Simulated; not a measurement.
Checking a run of the unnamed code on AgBr (Fm-3m, 2 atoms in the cell). The aim is a self-consistent single point with DFT, PBE, plane waves, PAW files.

Cell that was meant: a = 4.1413 Å, b = 4.1413 Å, c = 4.1413 Å, α = 60.00°, β = 60.00°, γ = 60.00°.

Part of the input:

Unnamed-code input:
```yaml
  atoms:
    - { symbol: Ag, position: [0.000000, 0.000000, 0.000000] }
    - { symbol: Br, position: [0.500000, 0.500000, 0.500000] }
basis:
  ecutwfc: 145.0
kpoints:
  mp_grid: { grid: [10, 10, 10] }
hamiltonian:
```

Log, with long lists cut:

```
   [... lines left out ...]
Symmetry: 48 space group operations
Space group: Fm-3m (ITA 225), of the structure as read, at distance tolerance 3.7e-5 Å
k-points: 47 of 1000
Initial density: superposition of atomic densities (chi_scale 0.1, normalization cell, long waves kept (reshape's long-wave potential 0.00 eV rms))
Initial wavefunctions: pseudopotential atomic-orbital guess
Eigensolver: davidson
Functional: x = pbe(κ = 0.804, μ = 0.2195149727645171), c = pbe(β = 0.06672455060314922)
SCF iter   1: F=—  HF=-10328.153382 eV  |F-HF|=—  |Δ(HF+E_count)|=         —  Δρ=2.74e-1  dr2=2.34e1  ethr=3.10e-3  ⟨swp⟩=3.8  Hψ=2920  notcnv=0  defer=81
all-band conjugate gradients solve this SCF's bands
   [... lines left out ...]
SCF iter   6: F=—  HF=-10315.916552 eV  |F-HF|=—  |Δ(HF+E_count)|=   9.84e-5  Δρ=6.96e-5  dr2=4.70e-6  ethr=1.24e-6  ⟨swp⟩=2.1  Hψ=1464  notcnv=0  defer=90
SCF iter   7: F=—  HF=-10315.918687 eV  |F-HF|=—  |Δ(HF+E_count)|=   2.13e-3  Δρ=4.18e-5  dr2=7.44e-7  ethr=1.81e-8  ⟨swp⟩=2.0  Hψ=1231  notcnv=0  defer=8
SCF iter   8: F=-10315.918687 eV  HF=-10315.918687 eV  |F-HF|=2.94e-9  |Δ(HF+E_count)|=   3.61e-8  Δρ=1.56e-5  dr2=8.11e-8  ethr=3.85e-10  ⟨swp⟩=5.0  Hψ=3560  notcnv=0
SCF 1 converged in 8 iterations: F = -10315.918687 eV  dr2 = 8.11e-8
Free energy (F): -10315.918687 eV
Internal energy: -10315.918687 eV  (E = F + TS)
E sigma→0 (E₀):  -10315.918687 eV
Fermi energy:    6.566348 eV
--- Forces (eV/Å), atoms counted from 1 ---
  atom   1  Ag    -0.00000000     0.00000000     0.00000000
  atom   2  Br     0.00000000    -0.00000000    -0.00000000
--- Stress (GPa, compression-positive) ---
      -10.176027      -0.000000       0.000000
        0.000000     -10.176027       0.000000
       -0.000000       0.000000     -10.176027
  P = ⅓ Tr σ = -10.1760 GPa (-101.760 kbar)
  The stress holds the Pulay correction. Without it, at fixed plane waves, as pw.x and ABINIT print it: P = -614.5638 GPa
```

### Question
Can these results be used? Check the input.

### Answer
The run is not sound. The fault is a basis or grid far too coarse for these potentials. The error of an incomplete plane-wave basis or grid does not cancel at such settings. To fix it, restore the cutoff that the potentials need and check convergence. The run converged in 8 iterations without an error; against the sound input the free energy goes from -10374.37 to -10315.92 eV, the pressure goes from -0.31 to -10.18 GPa and the gap on the mesh goes from 0.692 to 1.682 eV. The full log also holds (shortened here): “WARN: iter 1: σ=0 fill of 13 bands saw a band overlap (occupied 8.9989 eV > unoccupied 8.4650 eV) — on an unconverged iterate often a transient of an (band_overlap_at_count)”. At a fixed set of plane waves, without the program's Pulay estimate, the pressure is -614.56 GPa against -0.34 GPa.

An input that runs soundly differs in these lines (not the only fix; some lines may just follow from the change or write a value another way):
```diff
-basis:
-  ecutwfc: 145.0
```

With that input, the run converged in 6 iterations: free energy E − TS (on the zero of these files) -10374.3659 eV; top of the valence band (on the code's own zero) 7.22 eV; gap on the k-point mesh 0.69 eV; pressure -0.31 GPa (DFT, PBE, plane waves, PAW files).

On the sound input: the starting cell comes from a database of computed structures (which also holds hypothetical and non-ambient phases and stackings), without a prior relaxation at this level. Its lattice was rescaled by a random factor within 2.5 % of one. The unnamed code's pressure includes its estimate of the finite-basis (Pulay) stress.
